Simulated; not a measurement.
The parent structure is SrTiO3 in the cubic perovskite structure (space group Pm-3m, No. 221; a = 3.9364 Å). Axes: x, y, z lie along the cube axes.

Computed with PBE/PAW, spin-orbit coupling left out.

Before the change:

| Quantity | Value |
|---|---|
| Band gap | 1.84 eV |
| Smallest direct gap | 2.20 eV |

Modification: the cell is stretched by 2.40 % along z with no lateral relaxation; the atoms relax in the strained cell.

Q: What happens to the stress?

A: The stress (xx, yy, zz, yz, xz, xy; compression positive) amounts to (-2.23, -2.23, -6.62, 0.00, 0.00, 0.00) GPa.

Q: Predict the new band gap.

A: The band gap decreases by 0.09 eV (1.84 eV → 1.75 eV).

Q: What does the calculation give for the smallest direct gap after the change?

A: The smallest direct gap decreases by 0.05 eV (2.20 eV → 2.15 eV).

Whether these cells are dynamically stable was not tested. The final runs are not spin-polarised. Many cubic perovskites are stable only at high temperature; tilts and polar distortions were not tested.
